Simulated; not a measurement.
We consider AlB2-type AlB₂, described by HSE06 (plane waves, PAW).

Settings: plane-wave cutoff 500 eV, 12×12×8 k mesh (along the axes of the cell as run), Fermi–Dirac smearing 0.05 eV, scalar-relativistic PAW data made under PBE.

Computed at the level's own relaxed cell.

### Question
Give the computed volume per atom, lattice constant a and c axis length.

### Answer

volume per atom: 8.46 Å³/atom
lattice constant a: 2.992 Å
c axis length: 3.274 Å

Measured, for comparison: lattice constant a 3.006 Å, lattice parameter c 3.255 Å (300 K, not corrected to a static lattice, Al-deficient sample, Al0.89B2; as tabulated in Loa et al. (2002), arXiv:cond-mat/0206051). Computed (rounded) less measured: lattice constant a -0.5 %, lattice parameter c +0.6 %. A static lattice is as a rule a little smaller and stiffer than an uncorrected measurement, which narrows the difference in the lattice constant a and would widen misses of the other sign.

Note: exact exchange on metals is sensitive to the k mesh and can open a false gap.
